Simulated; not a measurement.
# RuAl: energy against volume

RuAl (CsCl type, Pm-3m, 13.192 Å³/atom at rest, cube axes along x, y and z) under an equal strain ε along all three axes. PBEsol in a plane-wave DFT program (PAW, default set), 420 eV, 19×19×19 Γ-centred mesh, Fermi-Dirac smearing 0.10 eV; ions are relaxed within the symmetry of each cell.

Here V stands for volume and E for E less E0.

| volume (Å³/atom) | E less E0 (meV/atom) | pressure (GPa) |
|---|---|---|
| 12.416 | 33.71 | 15.13 |
| 12.608 | 18.44 | 10.95 |
| 12.800 | 7.88 | 7.04 |
| 12.995 | 1.81 | 3.40 |
| 13.192 | 0.00 | 0.00 |
| 13.391 | 2.25 | -3.17 |
| 13.592 | 8.34 | -6.11 |
| 13.795 | 18.10 | -8.85 |
| 14.000 | 31.33 | -11.40 |
| 14.416 | ? | ? |

Problem. Using the third-order Birch-Murnaghan form, a cubic in V^(-2/3), estimate the missing E at V = 14.416 from the other rows, showing the fit.

Solution. With u = V^(-2/3) - 0.179, the rows have u = 0.007500, 0.005602, 0.003751, 0.001918, 0.000113, -0.001666, -0.003419, -0.005146, -0.006847. Least squares gives E = 0.028 - 278.54·u + 631462·u² + 636631·u³. Residuals (row less fit): -0.017, 0.044, -0.021, -0.011, -0.005, 0.008, 0.004, 0.003, -0.005; standard error 0.024 (degrees of freedom: 5). Its minimum lies at u = 0.000220, so V0 = (0.179220)^(-3/2) = 13.18. There d²E/du² = 1264000 and d³E/du³ = 3820000, so B0 = (4/9) × 13.18^(-7/3) × 1264000 × 0.160218 = 219 GPa (the last factor turns the table's units into GPa). At the withheld row, u = -0.010175, so E = 0.028 - 278.54 × (-0.010175) + 631462 × (-0.010175)² + 636631 × (-0.010175)³ = 67.567 meV/atom. The calculation gives 67.52 meV/atom, 0.047 meV/atom below the prediction (0.1 % of the range of E in the table). The row lies outside the fitted rows, so this is an extrapolation. From the scatter of the fitted rows alone, a prediction at this place has a standard error of 0.098 meV/atom, so the miss is 0.5 times that.

In a metal these values are sensitive to mesh and smearing; energies are taken to zero smearing, stresses follow the free energy. Other structures, which can take over under pressure, weren't tried. Rows are the converged runs of the series near zero and its far end; series whose fitted rows scatter by over a few per cent of the range, as at a crossing or softening among them, aren't shown in this form.
